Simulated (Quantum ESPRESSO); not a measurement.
Troubleshooting Quantum ESPRESSO: a failed run on BeO (P6_3mc, 4 atoms in the cell). The aim is a self-consistent single point with DFT, revPBE, plane waves, PSlibrary PAW (PBE) pseudopotentials.

The input file:

```fortran
&CONTROL
    calculation = 'scf'
    prefix = 'scf'
    outdir = './work'
    pseudo_dir = './'
    tprnfor = .true.
    tstress = .true.
/
&SYSTEM
    ibrav = 0
    nat = 4
    ntyp = 2
    ecutwfc = 55
    ecutrho = 330
    occupations = 'fixed'
    nbnd = 12
    input_dft = 'revpbe'
/
ATOMIC_SPECIES
Be     9.0122  Be.pbe-n-kjpaw_psl.1.0.0.UPF
O     15.9990  O.pbe-n-kjpaw_psl.0.1.UPF
ATOMIC_POSITIONS {crystal}
Be    0.3333333333    0.6666666667    0.0001600000
Be    0.6666666667    0.3333333333    0.5001600000
O     0.3333333333    0.6666666667    0.3773400000
O     0.6666666667    0.3333333333    0.8773400000
K_POINTS {automatic}
9 9 5  0 0 0
CELL_PARAMETERS {angstrom}
   2.7430462773     0.0000000000     0.0000000000
  -1.3715231386     2.3755477599     0.0000000000
   0.0000000000     0.0000000000     4.4552260000
```

Output (repeated stretches shortened):

```
     This program is part of the open-source Quantum ESPRESSO suite
     for quantum simulation of materials; please cite

 %%%%%%%%%%%%%%%%%%%%%%%%%%%%%%%%%%%%%%%%%%%%%%%%%%%%%%%%%%%%%%%%%%%%%%%%%%%%%%
     Error in routine  read_namelists (1):
      bad line in namelist &electrons: "   0.0000000000     0.0000000000     4.4552260000" (error could be in the previous line)
 %%%%%%%%%%%%%%%%%%%%%%%%%%%%%%%%%%%%%%%%%%%%%%%%%%%%%%%%%%%%%%%%%%%%%%%%%%%%%%

     stopping ...
```

From the messages shown, name the fault and mend the input.

The fault is a required namelist left out. The program reads the namelists in a fixed order, even empty ones. To fix it, add the namelist. The program stopped before any SCF iteration.

An input that runs soundly differs in these lines (not the only fix; some lines may just follow from the change or write a value another way):
```diff
+&ELECTRONS
+    conv_thr = 1e-8
+/
```

With that input, the run converged in 12 iterations: free energy E − TS -1330.1840 eV; top of the valence band (on the code's own zero) 5.46 eV; gap on the k-point mesh 7.18 eV; pressure -4.43 GPa; largest force (vector length) 0.030 eV/Å (DFT, revPBE, plane waves, PSlibrary PAW (PBE) pseudopotentials).

On the sound input: the starting cell comes from a database of computed structures (which also holds hypothetical and non-ambient phases and stackings), without a prior relaxation at this level. Its lattice was rescaled by a random factor within 2.5 % of one. With a pressure of about -4 GPa the cell is away from its equilibrium volume at this level.
